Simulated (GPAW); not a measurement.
Worked example: self-consistent single point of PdPtAu (P3m1, 3 atoms in the cell) in GPAW.

Method: PBEsol, GPAW PAW datasets PBEsol (made by gpaw-setup) (plane waves; GPAW).

```
CELL_PARAMETERS angstrom
      2.84952     0.00000     0.00000
     -1.42476     2.46776     0.00000
      0.00000     0.00000     6.98638
ATOMIC_POSITIONS crystal
  Pd 0.00000 0.00000 0.33796
  Pt 0.66667 0.33333 0.65909
  Au 0.33333 0.66667 0.00295
```

Reference input (self-consistent single point, DFT LDA (Perdew-Wang 92), plane waves, GPAW PAW datasets LDA (gpaw-data 1.0.1)): mode = pw; ecut = 550 eV; xc = LDA; kpts = 16 16 6; mesh shift (steps) = 0 0 0; occupations.name = methfessel-paxton; occupations.width = 0.136 eV; occupations.order = 0; nbands = -7; convergence.forces = 0.001 eV/Å; symmetry.symmorphic = false; symmetry.tolerance = 0.0005. This run's input differs from it in these lines:

```diff
@@ -14,3 +14,3 @@
 calc = GPAW(mode=PW(550),
-            xc='LDA',
+            xc='PBEsol',
             kpts={'size': (16, 16, 6), 'gamma': True},
```

Its files differ too (potentials: GPAW PAW datasets PBEsol (made by gpaw-setup)).

The program printed (abridged):

```
     iter     time        total  log10-change:
                         energy   eigst   dens  force
iter:   1 --:--:--   -18.764677
iter:   2 --:--:--   -17.089611   -1.15  -1.21
iter:   3 --:--:--   -16.579738   -1.82  -1.32
iter:   4 --:--:--   -15.743625   -1.05  -1.41
iter:   5 --:--:--   -15.701350   -2.22  -1.91
iter:   6 --:--:--   -15.673121   -3.01  -2.08
iter:   7 --:--:--   -15.669791   -3.08  -2.13
iter:   8 --:--:--   -15.642829   -2.73  -2.31
iter:   9 --:--:--   -15.640915   -3.95  -2.64
iter:  10 --:--:--   -15.638235c  -3.37  -2.69
iter:  11 --:--:--   -15.637641c  -4.35  -3.02
iter:  12 --:--:--   -15.637608c  -5.32  -3.23
   [... lines left out ...]
iter:  18 --:--:--   -15.637634c  -6.45  -3.72
iter:  19 --:--:--   -15.637636c  -6.23  -3.93
iter:  20 --:--:--   -15.637631c  -6.93  -4.05c
iter:  21 --:--:--   -15.637630c  -7.40c -4.16c
iter:  22 --:--:--   -15.637630c  -7.32  -4.23c
iter:  23 --:--:--   -15.637630c  -6.95  -4.27c
iter:  24 --:--:--   -15.637631c  -8.26c -4.38c -2.27
iter:  25 --:--:--   -15.637633c  -7.55c -4.41c -2.24
iter:  26 --:--:--   -15.637632c  -7.81c -4.46c -2.49
iter:  27 --:--:--   -15.637634c  -7.20  -4.55c
iter:  28 --:--:--   -15.637633c  -8.05c -4.96c -2.18
iter:  29 --:--:--   -15.637633c  -9.10c -5.46c -3.73c
Converged after 29 iterations.

Dipole moment: (0.116621, -0.067331, -0.794632) |e|*Ang

Energy contributions relative to reference atoms: (reference = -1153851.846909)

Kinetic:        -34.444517
Potential:      +24.441843
External:        +0.000000
XC:              -5.056679
Entropy (-ST):   -0.044494
Local:           -0.556032
SIC:             +0.000000
--------------------------
Free energy:    -15.659880
Extrapolated:   -15.637633

Showing only first 2 kpts
 Kpt  Band  Eigenvalues  Occupancy
  0    19      7.40526    2.00000
  0    20      8.23509    2.00000
  0    21      8.23510    2.00000
  0    22      8.86710    1.99999

  1    19      7.83035    2.00000
  1    20      8.18207    2.00000
  1    21      8.18208    2.00000
  1    22      8.95260    1.99968

Fermi level: 9.29836

No gap
No difference between direct/indirect transitions
Energy (eV): -15.637633

Forces in eV/Ang:
  0 Pd    0.00000    0.00000    0.00167
  1 Pt    0.00000   -0.00000    0.04842
  2 Au    0.00000    0.00000   -0.04981

Stress tensor:
     0.060237     0.000000    -0.000000
     0.000000     0.060237    -0.000000
    -0.000000    -0.000000     0.053223
Stress (GPa, Voigt): [ 9.651   9.651   8.5272 -0.     -0.      0.    ]
```

The run converged in 29 iterations. GPAW prints stress with tension positive. Against the reference run the pressure goes from -14.15 to -9.28 GPa and the largest force keeps its size (0.053 and 0.050 eV/Å) but moves from Pd to Au: the force on Pd nearly vanishes and that on Pt changes sign.

The starting cell comes from a database of computed structures (which also holds hypothetical and non-ambient phases and stackings), without a prior relaxation at this level. Spin polarisation is off. With a pressure of about -9 GPa the cell is away from its equilibrium volume at this level.

Cost on one core of a shared machine: roughly 2 min.
